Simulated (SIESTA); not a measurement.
Input and output of a self-consistent single point for a (001) slab of LaB6 (cut from a parent of space group no. 221; 14 atoms in the cell) (SIESTA).

Method of the run: GGA PBE, numerical atomic orbitals DZP, PseudoDojo PBE standard norm-conserving potentials (rewritten from UPF to PSML) run with SIESTA.

```yaml
crystal:
  lattice:
    - [4.10153, 0.00000, 0.00000]
    - [0.00000, 4.10153, 0.00000]
    - [0.00000, 0.00000, 21.05900]
  atoms:
    - { symbol: La, position: [0.00000, 0.00000, 0.43100] }
    - { symbol: La, position: [0.00000, 0.00000, 0.62819] }
    - { symbol: B, position: [0.80012, 0.50000, 0.33240] }
    - { symbol: B, position: [0.19988, 0.50000, 0.33240] }
    - { symbol: B, position: [0.50000, 0.80012, 0.33240] }
    - { symbol: B, position: [0.50000, 0.19988, 0.33240] }
    - { symbol: B, position: [0.50000, 0.50000, 0.39158] }
    - { symbol: B, position: [0.50000, 0.50000, 0.47041] }
    - { symbol: B, position: [0.80012, 0.50000, 0.52959] }
    - { symbol: B, position: [0.19988, 0.50000, 0.52959] }
    - { symbol: B, position: [0.50000, 0.80012, 0.52959] }
    - { symbol: B, position: [0.50000, 0.19988, 0.52959] }
    - { symbol: B, position: [0.50000, 0.50000, 0.58877] }
    - { symbol: B, position: [0.50000, 0.50000, 0.66760] }
```

Reference input (self-consistent single point, DFT, GGA PBE, numerical atomic orbitals DZP, PseudoDojo PBE standard norm-conserving potentials (rewritten from UPF to PSML)): XC.functional = GGA; XC.authors = PBE; potentials = PseudoDojo PBE standard; PAO.BasisSize = DZP; PAO.EnergyShift = 0.01 Ry; MeshCutoff = 350 Ry; kgrid.MonkhorstPack = 8 8 1; OccupationFunction = FD; ElectronicTemperature = 50 meV; MaxSCFIterations = 150; SCF.Mixer.Method = Broyden; SCF.Mixer.Weight = 0.1. This run's input differs from it in these lines:

```diff
@@ -40,4 +40,4 @@
 %block kgrid.MonkhorstPack
-    8   0   0  0.0
-    0   8   0  0.0
+   16   0   0  0.0
+    0  16   0  0.0
     0   0   1  0.0
```

Output, abridged:

```
        iscf     Eharris(eV)        E_KS(eV)     FreeEng(eV)     dDmax    Ef(eV) dHmax(eV)
   scf:    1    -2712.064992    -2828.317898    -2828.353140  1.852279 -6.463434 30.073290
   scf:    2    -2391.029322    -2741.293226    -2741.311571  0.556610 -6.289689 59.269400
   scf:    3    -2889.181882    -2860.501419    -2860.552779  0.392474 -6.367590  9.913113
   scf:    4    -2780.863709    -2840.958327    -2841.008718  0.188373 -5.805214 24.763951
   scf:    5    -2851.556108    -2846.422107    -2846.471685  0.014072 -5.796742 22.034831
   [... 9 lines left out ...]
   scf:   15    -2866.289099    -2866.289019    -2866.323581  0.000408 -5.667464  0.002865
   scf:   16    -2866.289037    -2866.289028    -2866.323583  0.000128 -5.667645  0.001276
   scf:   17    -2866.289029    -2866.289028    -2866.323583  0.000069 -5.667680  0.001062
   scf:   18    -2866.289030    -2866.289029    -2866.323584  0.000053 -5.667708  0.000803
SCF Convergence by DM+H criterion
max |DM_out - DM_in|         :     0.0000533079
max |H_out - H_in|      (eV) :     0.0008025456
SCF cycle converged after 18 iterations

Using DM_out to compute the final energy and forces

siesta: E_KS(eV) =            -2866.2890

siesta: E_KS - E_eggbox =     -2866.2890

siesta: Atomic forces (eV/Ang):
     1    0.000000    0.000000   -1.473160
     2    0.000000    0.000000    0.320072
     3    0.562668   -0.000000    0.111530
     4   -0.562668   -0.000000    0.111530
     5   -0.000000    0.562668    0.111530
     6   -0.000000   -0.562668    0.111530
     7    0.000000   -0.000000   -0.189590
     8    0.000000    0.000000   -0.126337
     9    0.128071    0.000000   -0.113808
    10   -0.128071    0.000000   -0.113808
    11    0.000000    0.128070   -0.113808
   [... lines left out ...]
siesta: FreeEng =     -2866.323584
   [... lines left out ...]

siesta: Cell volume =        354.266564 Ang**3

siesta: Pressure (static):
siesta:                Solid            Molecule  Units
siesta:           0.00013963          0.00005453  Ry/Bohr**3
siesta:           0.01281980          0.00500658  eV/Ang**3
siesta:          20.53958096          8.02141969  kBar

siesta: Electric dipole (a.u.)  =    0.000000    0.000000    0.071742
siesta: Electric dipole (Debye) =    0.000000    0.000000    0.182351
```

The run converged in 18 iterations. Against the reference run the free energy stays essentially unchanged (within 1 meV/atom) and the largest force goes from 1.492 to 1.473 eV/Å.

The starting cell comes from a database of computed structures (which also holds hypothetical and non-ambient phases and stackings), without a prior relaxation at this level. The slab is cut from that crystal through a layer of B6 octahedra, so its two faces differ: one ends in octahedra that lack their outer B atom, the other in those single B atoms. Both faces are unrelaxed, and this isn't the usual La-terminated surface with whole octahedra. Its lattice was rescaled in the plane by a random factor within 2.5 % of one. Spin polarisation is off, though cut faces can carry moments; the slab shows no gap. Values carry the incompleteness of an atom-centred basis. Forces in this geometry exceed 1 eV/Å.

Cost on one core of a shared machine: roughly 3 min.
